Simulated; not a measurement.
# CsPbBr3: pressure series

Base system: CsPbBr3 in the cubic perovskite structure (space group Pm-3m, No. 221; a = 5.872 Å).

Cell and atoms are relaxed at each pressure.

Level of theory: PBEsol, no SOC.

```json
[
 {"pressure (GPa)": "-2", "volume per atom (Å³/atom)": "45.885"},
 {"pressure (GPa)": "-1", "volume per atom (Å³/atom)": "42.686"},
 {"pressure (GPa)": "0", "volume per atom (Å³/atom)": "40.495"},
 {"pressure (GPa)": "1.8", "volume per atom (Å³/atom)": "37.737"},
 {"pressure (GPa)": "4.2", "volume per atom (Å³/atom)": "35.209"},
 {"pressure (GPa)": "9", "volume per atom (Å³/atom)": "31.913"},
 {"pressure (GPa)": "18", "volume per atom (Å³/atom)": "28.272"},
 {"pressure (GPa)": "30", "volume per atom (Å³/atom)": "?"},
 {"pressure (GPa)": "45", "volume per atom (Å³/atom)": "23.020"}
]
```

Q: Fit the third-order Birch–Murnaghan form P(V) = (3B₀/2)[(V₀/V)^(7/3) − (V₀/V)^(5/3)]·[1 + (3/4)(B₀′ − 4)((V₀/V)^(2/3) − 1)] (squares taken in P) to the rows shown and predict the withheld row.

A: Least squares on the printed values gives V₀ = 40.536 Å³/atom, B₀ = 22.1 GPa, B₀′ = 4.5; this predicts 25.335 Å³/atom, and the run gives 25.375 Å³/atom, 0.040 higher.

The mesh was chosen for an insulator and is coarse for the gapless case. Load acts through the strain it causes; cell and atoms are relaxed under it. Stability against distortions was not tested. No other phases were tried under pressure. The final runs are not spin-polarised. Many cubic perovskites are stable only at high temperature; tilts and polar distortions were not tested. This is not the structure that CsPbBr3 has at room temperature and ambient pressure.
